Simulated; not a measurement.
MnSi, pressure series

The parent structure is MnSi (space group P2_13, No. 198; a = 4.557 Å; ferromagnetic).

Cell and atoms are relaxed at each pressure.

The values are results of r2SCAN, PAW, 500 eV (no spin-orbit coupling), not measurements.

```json
[
 {"change": "base", "density": "5.83 g/cm³", "shortest interatomic distance": "2.319 Å"},
 {"change": "pressure 0.9 GPa", "density": "5.86 g/cm³", "shortest interatomic distance": "2.316 Å"},
 {"change": "pressure 2.1 GPa", "density": "5.89 g/cm³", "shortest interatomic distance": "2.312 Å"},
 {"change": "pressure 4.5 GPa", "density": "5.96 g/cm³", "shortest interatomic distance": "2.304 Å"},
 {"change": "pressure 9 GPa", "density": "6.09 g/cm³", "shortest interatomic distance": "2.290 Å"},
 {"change": "pressure 15 GPa", "density": "6.26 g/cm³", "shortest interatomic distance": "2.270 Å"},
 {"change": "pressure 22.5 GPa", "density": "6.64 g/cm³", "shortest interatomic distance": "2.206 Å"}
]
```

The magnetic state is the one reached from the starting moments; the real material's order can differ, and small cells can't hold many antiferromagnetic ones. Load acts through the strain it causes; cell and atoms are relaxed under it. No phonon test of stability was made. No other phases were tried under pressure. At zero pressure each Mn carries about 2.2 μB in this calculation, far more than in the real weak ferromagnet. The jump in density and bond length between 15 and 22.5 GPa is too large for smooth compression and points to a change to a state with smaller moments, so the last row shouldn't be read as part of the same compression curve.
